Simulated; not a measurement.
arsenene monolayer (arsenene a predicted or substrate-bound sheet, here free), on its own PBE+D3(BJ) lattice.

```
CELL_PARAMETERS angstrom
      3.57185     0.00000     0.00000
     -1.78592     3.09331     0.00000
      0.00000     0.00000    19.40000
ATOMIC_POSITIONS crystal
  As 0.33333 0.66667 0.46398
  As 0.66667 0.33333 0.53602
```

Values marked by level come from PBE+D3(BJ) (plane waves to 420 eV, PAW); PBE+D3(BJ) with spin-orbit coupling (plane waves to 420 eV, PAW). Geometries and values that name no level are of the first. Values not marked SOC have no spin–orbit coupling; PBE gaps are too small against experiment. Its k-point mesh 12×12×1, Fermi–Dirac width 0.01 eV.

All levels ran on one geometry.

```csv
level,mesh,gap (eV)
PBE,12×12×1,1.54
PBE+SOC,12×12×1,1.41
```
